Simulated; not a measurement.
**GaS under a change: pressure 2.1 GPa**

Consider GaS in the beta-GaS type structure (space group P6_3/mmc, No. 194; a = 3.5793 Å, c = 15.5652 Å; layered, stacked along the Cartesian z axis).

One thing is altered: a hydrostatic pressure of 2.1 GPa.

All numbers come from r2SCAN+rVV10, scalar-relativistic without spin-orbit coupling. Γ-centred 11×11×3 mesh, Fermi–Dirac width 0.05 eV.

```csv
quantity,base,changed,shift
volume per atom,21.59 Å³,20.48 Å³,-1.104 Å³
density,3.91 g/cm³,4.13 g/cm³,+0.211 g/cm³
c/a ratio,4.349,4.244,-0.1043
shortest interatomic distance,232.8 pm,231.3 pm,-1.5 pm
enthalpy H = E + PV relative to the base's energy,–,+0.28 eV/atom,–
band gap,1.86 eV,1.64 eV,-0.22 eV
gap character,"indirect, Γ → M","indirect, Γ → M",–
smallest direct gap,2.24 eV,2.28 eV,+0.04 eV
mean gap deformation potential ΔEg/Δln V,–,+4.2 eV,–
width of the top valence band,2.08 eV,2.24 eV,+0.16 eV
"valence-band top at Γ (three highest levels, from the VBM)","0.00, -1.39, -1.50 eV","0.00, -1.61, -1.61 eV",–
"valley order (the lowest conduction-band minima on the path, energy above the VBM, named in the base's zone)","M (1/2, 0, 0) 1.86 eV; K (1/3, 1/3, 0) 2.00 eV; Γ 2.24 eV","M (1/2, 0, 0) 1.64 eV; K (1/3, 1/3, 0) 1.68 eV; Γ 2.28 eV",–
```

Final structure:

```yaml
crystal:
  lattice:
    - [3.54583, 0.00000, 0.00000]
    - [-1.77291, 3.07078, 0.00000]
    - [0.00000, 0.00000, 15.04977]
  atoms:
    - { symbol: Ga, position: [0.33333, 0.66667, 0.16965] }
    - { symbol: Ga, position: [0.66667, 0.33333, 0.66965] }
    - { symbol: Ga, position: [0.66667, 0.33333, 0.83035] }
    - { symbol: Ga, position: [0.33333, 0.66667, 0.33035] }
    - { symbol: S, position: [0.33333, 0.66667, 0.59815] }
    - { symbol: S, position: [0.66667, 0.33333, 0.09815] }
    - { symbol: S, position: [0.66667, 0.33333, 0.40185] }
    - { symbol: S, position: [0.33333, 0.66667, 0.90185] }
```

Load acts through the strain it causes; cell and atoms are relaxed under it. No phonon test of stability was made.
